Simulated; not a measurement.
A periodic model of molten Si₆₄: The frame is taken from the liquid, at a set temperature of 1900 K (mean kinetic temperature of the stretch 1978 K), run with the CHGNet potential and a short-range wall. The volume is set by the preparation, not predicted. It is a model cell: composition and starting density were chosen by hand, and all elements were melted together. Levels lie close to the Fermi energy in this frame, and no moments were tried. The stretch lasted under a few ps.

```
CELL_PARAMETERS angstrom
     10.84036     0.00000     0.00000
      0.00000    10.84036     0.00000
      0.00000     0.00000    10.84036
ATOMIC_POSITIONS crystal
  Si 0.17987 0.39922 0.67631
  Si 0.63910 0.64882 0.70450
  Si 0.60631 0.04695 0.25141
  Si 0.66341 0.38964 0.59470
  Si 0.33441 0.27267 0.24566
  Si 0.94406 0.89920 0.44840
  Si 0.44475 0.71008 0.62117
  Si 0.11115 0.99174 0.88102
  Si 0.18468 0.83500 0.67166
  Si 0.44571 0.30892 0.97192
  Si 0.99541 0.73189 0.28545
  Si 0.35594 0.28593 0.53527
  Si 0.59031 0.03085 0.67896
  Si 0.59046 0.40440 0.26991
  Si 0.03972 0.17807 0.73257
  Si 0.22477 0.14906 0.44401
  Si 0.97188 0.33252 0.22220
  Si 0.28196 0.57117 0.71924
  Si 0.07139 0.48936 0.15776
  Si 0.89343 0.75897 0.79115
  Si 0.56564 0.42666 0.79527
  Si 0.49066 0.42297 0.45841
  Si 0.03046 0.20779 0.52641
  Si 0.92016 0.42335 0.50910
  Si 0.59574 0.90828 0.49347
  Si 0.25624 0.79076 0.19031
  Si 0.68844 0.62015 0.25921
  Si 0.97784 0.05036 0.03984
  Si 0.82329 0.42801 0.72283
  Si 0.23580 0.03361 0.21496
  Si 0.67049 0.24029 0.79039
  Si 0.23442 0.95959 0.50747
  Si 0.81834 0.01514 0.29238
  Si 0.80507 0.46015 0.29573
  Si 0.43679 0.11515 0.41930
  Si 0.00966 0.96000 0.66799
  Si 0.82110 0.10497 0.85210
  Si 0.01700 0.12706 0.29781
  Si 0.08162 0.56780 0.44120
  Si 0.39654 0.30690 0.74814
  Si 0.35480 0.46661 0.11042
  Si 0.17332 0.34770 0.89414
  Si 0.70071 0.20633 0.35025
  Si 0.87849 0.63351 0.49416
  Si 0.45946 0.80127 0.10145
  Si 0.09480 0.65802 0.63341
  Si 0.29642 0.88337 0.89145
  Si 0.63019 0.24115 0.06973
  Si 0.78415 0.85745 0.61402
  Si 0.75229 0.76368 0.01879
  Si 0.83591 0.07886 0.51449
  Si 0.31930 0.64916 0.92334
  Si 0.27249 0.72913 0.39985
  Si 0.78432 0.39791 0.07740
  Si 0.32819 0.10109 0.99533
  Si 0.78443 0.97523 0.02912
  Si 0.48281 0.93257 0.85671
  Si 0.97865 0.28366 0.02494
  Si 0.64004 0.55461 0.01640
  Si 0.55088 0.72404 0.89093
  Si 0.66995 0.81466 0.21719
  Si 0.55672 0.72671 0.43936
  Si 0.15251 0.76213 0.99825
  Si 0.53425 0.02485 0.06881
```

All values below come from PBE, scalar-relativistic without spin-orbit coupling (plane waves to 420 eV, PAW). Sampling: one k-point at (1/4, 1/4, 1/4); Fermi-Dirac width 0.1 eV; no spin polarisation. One k-point is coarse where levels lie close to the Fermi energy, as here: forces can move by some tenths of an eV/Å on a denser mesh.

Problem. What static pressure (without the ions' kinetic part) does the frame have on this sampling and cutoff?

Solution. -0.64 GPa

Problem. Give the DFT forces beside those of the CHGNet potential, and the mean absolute difference of the components.

Solution. 
```
atom     Fx     Fy     Fz  Fx CHGNet  Fy CHGNet  Fz CHGNet
----  -----  -----  -----  ---------  ---------  ---------
Si1   -0.48  -1.43  -0.15      -0.28      -1.88      -0.42
Si2    0.75  -0.44   0.18       0.55      -0.63      -0.14
Si3   -0.43  -0.26   2.60      -0.38      -0.39       2.34
Si4   -0.73  -0.51  -0.88      -0.84      -0.44      -0.81
Si5   -0.05  -0.55  -0.04       0.03      -0.24       0.06
Si6    0.44  -0.83  -0.41       0.30      -1.00      -0.48
Si7   -1.12  -0.52   0.36      -0.97      -0.15       0.22
Si8   -0.03   0.08  -0.56      -0.14       0.28      -0.34
Si9    1.95   1.10   1.25       1.29       1.50       1.11
Si10  -0.97  -0.14   0.34      -0.66       0.05       0.10
Si11   0.47  -0.31   0.74       0.40      -0.49       0.67
Si12  -0.28   0.17   0.81      -0.38       0.38       0.89
Si13   0.27   0.11   0.79       0.08       0.13       0.63
Si14  -0.45  -0.52  -0.88      -0.14      -0.62      -0.70
Si15  -0.49  -0.25   1.87      -0.12      -0.25       1.95
Si16  -1.65   1.26  -1.43      -1.61       1.46      -1.34
Si17  -0.53  -2.01   2.89      -1.47      -2.01       2.87
Si18   1.42   1.54   0.14       1.13       2.02       0.42
Si19   2.14   2.25  -0.77       2.09       2.59      -0.88
Si20   0.07  -0.22  -0.25      -0.15       0.13      -0.01
Si21   0.10   1.56   0.39       0.23       1.63       0.59
Si22   0.63   1.04   0.13       0.36       1.04      -0.02
Si23  -1.16   0.78  -1.00      -1.07       0.65      -1.42
Si24  -0.10  -1.41   0.02      -0.27      -1.25       0.02
Si25   0.59   3.53   0.62       0.59       3.47       0.88
Si26  -0.17   0.94   0.21      -0.08       1.29       0.14
Si27  -1.29  -0.45   0.61      -1.36      -0.54      -0.04
Si28   1.21   1.08   0.92       1.01       1.26       0.56
Si29   1.06   0.28   0.38       1.10       0.32       0.51
Si30  -0.18   0.54  -0.36      -0.12       0.10      -0.18
Si31  -0.26  -0.29  -0.76      -0.15      -0.53      -0.74
Si32   0.59  -2.52  -0.38       0.65      -2.62      -0.25
Si33   1.07  -0.30  -0.43       0.75      -0.26      -0.27
Si34   1.32  -1.65   1.12       1.68      -1.86       1.17
Si35   1.73  -0.98  -0.83       1.34      -0.72      -0.56
Si36  -0.51   0.29   0.32      -0.44      -0.08       0.46
Si37   0.98  -0.44  -0.38       1.06      -0.35      -0.25
Si38   0.38  -0.27  -0.51       0.52      -0.06      -0.20
Si39   1.15   0.33  -1.44       0.77       0.24      -1.21
Si40  -0.81  -0.31   0.44      -1.04      -0.35       0.16
Si41  -0.48   0.09  -0.45      -0.29      -0.03      -0.61
Si42  -0.18  -0.50   0.26      -0.33      -0.44       0.33
Si43   0.48   0.82   0.83       0.36       0.98       0.59
Si44  -0.79   1.64   0.02      -0.58       1.55      -0.07
Si45   0.66   0.39   0.38       0.52       0.24      -0.05
Si46  -1.13  -0.90   0.71      -0.81      -1.39       0.62
Si47  -2.27  -0.50  -0.63      -2.79      -0.50      -0.63
Si48  -0.18  -0.29   0.33      -0.12      -0.32       0.46
Si49  -0.31  -0.28   0.01      -0.10      -0.13      -0.02
Si50   0.30  -0.54  -1.04       0.22      -0.86      -1.07
Si51  -0.81   0.89   0.13      -0.48       0.92       0.10
Si52   0.68  -1.10   0.26       0.93      -0.85       0.16
Si53  -0.55   0.55   0.50      -0.28       0.21       0.58
Si54   0.67  -0.35  -0.72       0.50      -0.29      -0.36
Si55  -0.02   0.38   0.69      -0.09      -0.17       0.69
Si56  -1.54   0.26  -0.16      -1.39       0.37       0.13
Si57   3.23   1.45  -0.72       3.44       0.99      -0.43
Si58  -0.21  -0.10  -2.40       0.40      -0.76      -2.38
Si59  -0.15  -0.15   0.21      -0.25       0.06       0.09
Si60  -0.46   0.07   0.55      -0.20       0.29       0.63
Si61  -0.80   2.12  -0.17      -0.57       2.29      -0.21
Si62  -0.73  -3.56  -1.74      -0.58      -3.49      -1.76
Si63  -1.09  -0.17   0.22      -0.78      -0.13       0.61
Si64  -0.92  -0.52  -2.77      -1.01      -0.36      -2.92
```
(forces in eV/Å)
Mean absolute difference 0.188 eV/Å against an r.m.s. DFT component of 1.01 eV/Å.
